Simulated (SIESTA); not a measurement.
**SIESTA run on a sheet of SnS2 (3 atoms in the cell): self-consistent single point**

Computed with GGA PBE, numerical atomic orbitals DZP, PseudoDojo PBE standard norm-conserving potentials (rewritten from UPF to PSML) in SIESTA 5.4.2.

Input as run:

```
# files in the folder: Sn.psml S.psml (PseudoDojo PBE standard)
SystemName  SnS2
SystemLabel siesta

NumberOfAtoms                3
NumberOfSpecies              2
%block ChemicalSpeciesLabel
  1 50 Sn
  2 16 S
%endblock ChemicalSpeciesLabel
LatticeConstant              1.0 Bohr
%block LatticeVectors
     6.824600390    0.000000000    0.000000000
    -3.412301140    5.910277192    0.000000000
     0.000000000    0.000000000   32.004966675
%endblock LatticeVectors
AtomicCoordinatesFormat      Bohr
%block AtomicCoordinatesAndAtomicSpecies
     0.009851298    0.077241413   16.035576473  1
     0.026458348    3.929365047   18.773505357  2
     3.375989604    1.903670732   13.198368182  2
%endblock AtomicCoordinatesAndAtomicSpecies

XC.functional                GGA
XC.authors                   PBE
PAO.BasisSize                DZP
PAO.EnergyShift              0.01 Ry
MeshCutoff                   350 Ry
%block kgrid.MonkhorstPack
    9   0   0  0.0
    0   9   0  0.0
    0   0   1  0.0
%endblock kgrid.MonkhorstPack
OccupationFunction           FD
ElectronicTemperature        136.0 meV

MaxSCFIterations             150
SCF.Mixer.Method             Pulay
SCF.Mixer.Weight             0.1
SCF.Mixer.History            8
SCF.DM.Tolerance             1.0E-05
Diag.ParallelOverK           true
WriteForces                  true
Charge.Mulliken              end
```

Log, with long lists cut:

```
reinit: Reading from file input.fdf

reinit: System Name: SnS2
reinit: System Label: siesta

coor:   Atomic-coordinates input format  =     Cartesian coordinates
coor:                                            (in Bohr units)

siesta: Atomic coordinates (Bohr) and species
siesta:      0.00985   0.07724  16.03558  1        1
siesta:      0.02646   3.92937  18.77351  2        2
siesta:      3.37599   1.90367  13.19837  2        3

siesta: System type = slab

initatomlists: Number of atoms, orbitals, and projectors:      3    44    68

siesta: ******************** Simulation parameters ****************************
redata: Spin configuration                          = none
redata: Time-Reversal Symmetry                      = T
redata: Number of Atomic Species                    =        2
redata: Mesh Cutoff                                 =   350.0000 Ry
redata: Net charge of the system                    =     0.0000 |e|
redata: Min. number of SCF Iter                     =        0
redata: Max. number of SCF Iter                     =      150
redata: SCF convergence failure will abort job
redata: SCF mix quantity                            = Hamiltonian
redata: Mix DM or H after convergence               =   F
redata: Recompute H after scf cycle                 =   F
redata: Mix DM in first SCF step                    =   T
redata: No kicks to SCF
redata: DM Mixing Weight for Kicks                  =     0.5000
redata: Require Harris convergence for SCF          =   F
redata: Harris energy tolerance for SCF             =     0.000100 eV
redata: Require DM convergence for SCF              =   T
redata: DM tolerance for SCF                        =     0.000010
redata: Require EDM convergence for SCF             =   F
redata: EDM tolerance for SCF                       =     0.001000 eV
redata: Require H convergence for SCF               =   T
   [... lines left out ...]
diag: Parallel distribution                         =     1 x     1
diag: Used triangular part                          = Lower
diag: Absolute tolerance                            =  0.100E-15
diag: Orthogonalization factor                      =  0.100E-05
diag: Memory factor                                 =  1.0000

superc: Internal auxiliary supercell:     7 x     7 x     1  =      49
superc: Number of atoms, orbitals, and projectors:    147   2156   3332

                        Single-point calculation

superc: Internal auxiliary supercell:     7 x     7 x     1  =      49
superc: Number of atoms, orbitals, and projectors:    147   2156   3332

outcell: Unit cell vectors (Ang):
        3.611423    0.000000    0.000000
       -1.805712    3.127584    0.000000
        0.000000    0.000000   16.936299

outcell: Cell vector modules (Ang)   :    3.611423    3.611423   16.936299
outcell: Cell angles (23,13,12) (deg):     90.0000     90.0000    120.0000
outcell: Cell volume (Ang**3)        :    191.2960
new_DM -- step:     1
Initializing Density Matrix...

Attempting to read DM from file... Failed...
DM filled with atomic data:

InitMesh: MESH = 36 x 36 x 192 = 248832
InitMesh: Mesh cutoff (required, used) =   350.000   355.195 Ry

stepf: Fermi-Dirac step function
        iscf     Eharris(eV)        E_KS(eV)     FreeEng(eV)     dDmax    Ef(eV) dHmax(eV)
   scf:    1    -2738.519157    -2742.000215    -2742.000419  1.457887 -4.274899  8.749148
   scf:    2    -2743.175680    -2742.628861    -2742.629198  0.057899 -4.449248  6.417748
   scf:    3    -2743.430246    -2743.202542    -2743.203506  0.140256 -4.807651  1.429950
   scf:    4    -2743.258449    -2743.239502    -2743.240671  0.044285 -4.847175  0.554195
   scf:    5    -2743.218505    -2743.230258    -2743.231416  0.009145 -4.843292  0.588068
   scf:    6    -2743.214944    -2743.241535    -2743.242959  0.054832 -4.886889  0.515882
   [... 3 lines left out ...]
   scf:   10    -2743.251069    -2743.251069    -2743.252359  0.000065 -4.917855  0.002345
   scf:   11    -2743.251070    -2743.251069    -2743.252359  0.000090 -4.917375  0.000362
   scf:   12    -2743.251070    -2743.251070    -2743.252359  0.000011 -4.917397  0.000315
   scf:   13    -2743.251069    -2743.251069    -2743.252359  0.000012 -4.917400  0.000018
   scf:   14    -2743.251069    -2743.251069    -2743.252359  0.000001 -4.917400  0.000008
SCF Convergence by DM+H criterion
max |DM_out - DM_in|         :     0.0000005917
max |H_out - H_in|      (eV) :     0.0000080245
SCF cycle converged after 14 iterations

Using DM_out to compute the final energy and forces

siesta: E_KS(eV) =            -2743.2511

siesta: E_KS - E_eggbox =     -2743.2511

siesta: Atomic forces (eV/Ang):
     1   -0.074085   -0.462126   -0.554386
     2   -0.051127    0.197574    1.017098
     3    0.125326    0.264002   -0.462136
   Tot    0.000115   -0.000550    0.000576
   Max    1.017098
   Res    0.459650    sqrt( Sum f_i^2 / 3N )
   Max    1.017098    constrained

Stress tensor Voigt[x,y,z,yz,xz,xy] (kbar):      -24.23      -24.49      -18.21        0.94        2.20       -0.50
(Free)E + p*V (eV/cell)    -2740.5886
Target enthalpy (eV/cell)    -2743.2524

siesta: Program's energy decomposition (eV):
siesta: Ebs     =      -441.148213
siesta: Eions   =      2900.515182
siesta: Ena     =       413.644079
siesta: Ekin    =      1496.786353
siesta: Enl     =      -986.465935
siesta: Eso     =         0.000000
siesta: Edftu   =         0.000000
siesta: DEna    =         5.888370
siesta: DUscf   =         0.620939
siesta: DUext   =         0.000000
siesta: Ex      =      -723.174438
siesta: Ec      =       -50.035254
siesta: Exc     =      -773.209693
siesta: Eharris =     -2743.251069
siesta: Etot    =     -2743.251069
siesta: FreeEng =     -2743.252359

siesta: Atomic forces (eV/Ang):
siesta:      1   -0.074085   -0.462126   -0.554386
siesta:      2   -0.051127    0.197574    1.017098
siesta:      3    0.125326    0.264002   -0.462136
siesta: ----------------------------------------
siesta:    Tot    0.000115   -0.000550    0.000576

siesta: Stress tensor (static) (eV/Ang**3):
siesta:    -0.015122   -0.000309    0.001373
siesta:    -0.000309   -0.015286    0.000585
siesta:     0.001373    0.000585   -0.011367

siesta: Cell volume =        191.295985 Ang**3

siesta: Pressure (static):
siesta:                Solid            Molecule  Units
siesta:           0.00015166          0.00009380  Ry/Bohr**3
siesta:           0.01392478          0.00861250  eV/Ang**3
siesta:          22.30995942         13.79874170  kBar

mulliken: Atomic and Orbital Populations:

Species: Sn
Atom  Qatom  Qorb
               5s      5s      5py     5pz     5px     5py     5pz     5px
               4dxy    4dyz    4dz2    4dxz    4dx2-y2 5dxy    5dyz    5dz2
               5dxz    5dx2-y2
   1 14.153   1.154   0.130   0.427   0.450   0.420   0.192   0.222   0.200
              2.010   1.996   2.000   1.996   2.010   0.153   0.243   0.148

              0.247   0.154

Species: S
Atom  Qatom  Qorb
               3s      3s      3py     3pz     3px     3py     3pz     3px
               3Pdxy   3Pdyz   3Pdz2   3Pdxz   3Pdx2-y2
   2  5.924   1.478   0.185   1.109   1.582   1.146   0.188  -0.046   0.170
              0.019   0.031   0.015   0.029   0.019
   3  5.923   1.488   0.183   1.185   1.565   1.114   0.151  -0.049   0.178
              0.018   0.027   0.015   0.030   0.018

mulliken: Qtot =       26.000

Mulliken Atomic Populations:
Atom #   charge [q] valence [e]  Species
     1    -0.153393   14.153393  Sn
     2     0.076340    5.923660  S
     3     0.077053    5.922947  S
 Total    -0.000000

siesta: Electric dipole (a.u.)  =    0.000000    0.000000    0.023703
siesta: Electric dipole (Debye) =    0.000000    0.000000    0.060248
```

The run converged in 14 iterations.

The starting cell was generated: these elements placed on a structure prototype, without a prior relaxation; it need not be a known phase or ordering of this composition. Its atoms were displaced at random. Values carry the incompleteness of an atom-centred basis. Mulliken charges depend strongly on that basis: their signs here (Sn negative, S positive) are opposite to what electronegativity gives and don't show the real charge transfer. Forces in this geometry exceed 1 eV/Å.
